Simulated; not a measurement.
Convergence series on MoP (P-6m2, 2 atoms in the cell)

```cif
data_MoP
_chemical_formula_sum 'Mo1 P1'
_space_group_name_H-M_alt 'P 1'
_space_group_IT_number 1
_cell_length_a 3.22300
_cell_length_b 3.22300
_cell_length_c 3.19100
_cell_angle_alpha 90.000
_cell_angle_beta 90.000
_cell_angle_gamma 120.000
loop_
_space_group_symop_operation_xyz
  'x, y, z'
loop_
_atom_site_label
_atom_site_type_symbol
_atom_site_fract_x
_atom_site_fract_y
_atom_site_fract_z
_atom_site_occupancy
Mo1 Mo 0.00000 0.00000 0.00000 1
P1 P 0.33333 0.66667 0.50000 1
```

Method: PBE (plane waves, PAW).

The starting cell comes from a database of published, mostly measured structures (it also holds non-ambient and calculated ones), without a prior relaxation at this level. Spin polarisation is off; with an odd number of electrons in the cell that forces a metal, and a magnetic state may lie lower. The program's pressure includes its estimate of the finite-basis (Pulay) stress.

Held fixed: basis.ecutwfc = 420 eV; hamiltonian.xc = pbe; hamiltonian.pseudopotentials = {kind: paw} (the program's default PAW files); scf.occupations.method = cold; scf.occupations.width = 0.1 eV.

ΔF is the free energy per atom less that of the last row (29 29 25).

The series runs over kpoints.mp_grid.grid = 1 1 1; 2 2 2; 3 3 3; 4 4 3; 5 5 4; 6 6 5; 7 7 6; 8 8 7; 10 10 8; 11 11 10; 12 12 10; 13 13 11; 16 16 14; 19 19 16; 23 23 20; 29 29 25.

**Question.** From which setting on does the pressure stay within 1 GPa of the last one?

**Answer.** From kpoints.mp_grid.grid = 4 4 3 on; the one before it is off by 5.1 GPa. The value it settles on is 2.6 GPa at this level of theory and with the other settings as held.

```tsv
kpoints.mp_grid.grid	ΔF (meV/atom)	pressure (GPa)	k-points	iterations
1 1 1	3526.5	34.88	1	7
2 2 2	508.0	12.43	4	11
3 3 3	221.0	7.70	6	5
4 4 3	26.6	3.24	8	5
5 5 4	-2.3	2.95	15	6
6 6 5	1.96	2.84	21	5
7 7 6	-4.4	2.56	32	5
8 8 7	-3.8	2.64	40	5
10 10 8	-3.8	2.54	70	5
11 11 10	-0.19	2.63	96	5
12 12 10	1.29	2.63	114	5
13 13 11	0.96	2.62	126	5
16 16 14	0.58	2.63	240	5
19 19 16	0.15	2.65	360	5
23 23 20	-0.31	2.63	616	5
29 29 25	0.00	2.63	1105	5
```

Keys are those of the program.
